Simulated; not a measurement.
# PbF4 (I4/mmm, No. 139)

Level of theory: r²SCAN (plane waves, PAW).

Settings: plane-wave cutoff 560 eV, 12×12×12 k mesh, Fermi–Dirac smearing 0.01 eV, scalar-relativistic PAW data made under PBE.

Cell (relaxed at this level):

PbF$_{4}$ has the tetragonal space group I4/mmm (No. 139), Pearson symbol tI10. Cell: a = 4.295 Å, b = 4.295 Å, c = 7.959 Å, α = 90.00°, β = 90.00°, γ = 90.00°. Pb on 2a has 2 F at 1.971 Å and 4 F at 2.148 Å (octahedral). F1 on 4e sees 1 Pb at 1.971 Å. F2 on 4c is surrounded by 2 Pb at 2.148 Å (linear). (Neighbours: up to the widest gap in distance over summed covalent radii, below 1.35, at either atom; cation-cation and far metal-metal contacts left out.)
(The calculation used a cell of 5 atoms; values per cell refer to that cell.)

```
Quantity                                      Result
-------------------------------------------  -------
band gap                                     2.72 eV
smallest direct gap on the k points sampled  2.92 eV
```

Spin–orbit coupling is not included; with these elements it can move the gap by several tenths of an eV or more.

Computed values are for the static lattice.

It cost around 60 core-seconds (rough) of CPU time.
